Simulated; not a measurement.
Start of a relaxation of (GaP)3/(InP)9 zinc blende (001) superlattice on GaAs:

```xyz
24
Lattice="4.0642 0.0000 0.0000 0.0000 4.0642 0.0000 0.0000 0.0000 35.4436" Properties=species:S:1:pos:R:3 pbc="T T T"
Ga     0.0000     0.0000     0.0000
P      2.0321     0.0000     1.3336
Ga     2.0321     2.0321     2.6672
P      0.0000     2.0321     4.0008
Ga     0.0000     0.0000     5.3343
P      2.0321     0.0000     6.6679
In     2.0321     2.0321     8.1925
P      0.0000     2.0321     9.7171
In     0.0000     0.0000    11.2416
P      2.0321     0.0000    12.7662
In     2.0321     2.0321    14.2907
P      0.0000     2.0321    15.8153
In     0.0000     0.0000    17.3399
P      2.0321     0.0000    18.8644
In     2.0321     2.0321    20.3890
P      0.0000     2.0321    21.9136
In     0.0000     0.0000    23.4381
P      2.0321     0.0000    24.9627
In     2.0321     2.0321    26.4872
P      0.0000     2.0321    28.0118
In     0.0000     0.0000    29.5364
P      2.0321     0.0000    31.0609
In     2.0321     2.0321    32.5855
P      0.0000     2.0321    34.1101
```

Method: PBE (plane waves to 420 eV, PAW). No spin–orbit coupling. Its k-point mesh 6×6×1, Fermi–Dirac width 0.01 eV.

Held fixed: cell quantities a, b, angles; free forces relaxed under 0.02 eV/Å.

Problem. What does it relax into, and how much energy is released?

Solution. The energy falls by 0.030 eV, and the end has space group P-4m2, which the start had and the run cannot lower.

```xyz
24
Lattice="4.0642 0.0000 0.0000 0.0000 4.0642 0.0000 0.0000 0.0000 35.7263" Properties=species:S:1:pos:R:3 pbc="T T T"
Ga     0.0000     0.0000     0.0388
P      2.0321     0.0000     1.3642
Ga     2.0321     2.0321     2.6884
P      0.0000     2.0321     4.0127
Ga     0.0000     0.0000     5.3381
P      2.0321     0.0000     6.6511
In     2.0321     2.0321     8.2051
P      0.0000     2.0321     9.7470
In     0.0000     0.0000    11.2905
P      2.0321     0.0000    12.8339
In     2.0321     2.0321    14.3776
P      0.0000     2.0321    15.9211
In     0.0000     0.0000    17.4646
P      2.0321     0.0000    19.0081
In     2.0321     2.0321    20.5516
P      0.0000     2.0321    22.0951
In     0.0000     0.0000    23.6386
P      2.0321     0.0000    25.1822
In     2.0321     2.0321    26.7256
P      0.0000     2.0321    28.2693
In     0.0000     0.0000    29.8128
P      2.0321     0.0000    31.3562
In     2.0321     2.0321    32.8981
P      0.0000     2.0321    34.4521
```
